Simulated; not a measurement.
## Pressure series in Ti3SiC2

Base system: Ti3SiC2 (space group P6_3/mmc, No. 194; a = 3.0424 Å, c = 17.5771 Å).

Cell and atoms are relaxed at each pressure.

Level of theory: PBEsol (PAW; 420 eV plane waves; scalar-relativistic without spin-orbit coupling).

```
P (GPa)  V (Å³/atom)
-------  -----------
-1.99         11.863
-0.99         11.801
0.30          11.724
0.70          11.700
1.49          11.654
2.98          11.570
5.00          11.462
7.50          11.334
10.00         11.213
```

Problem. Fit a third-order Birch–Murnaghan equation of state.

Solution. Least squares on P(V) = (3B₀/2)[(V₀/V)^(7/3) − (V₀/V)^(5/3)]·[1 + (3/4)(B₀′ − 4)((V₀/V)^(2/3) − 1)] gives V₀ = 11.74 Å³/atom, B₀ = 197 GPa and B₀′ = 4.3.

Load acts through the strain it causes; cell and atoms are relaxed under it. Stability against distortions was not tested. Competing high-pressure phases were not computed. All final runs are without spin polarisation.
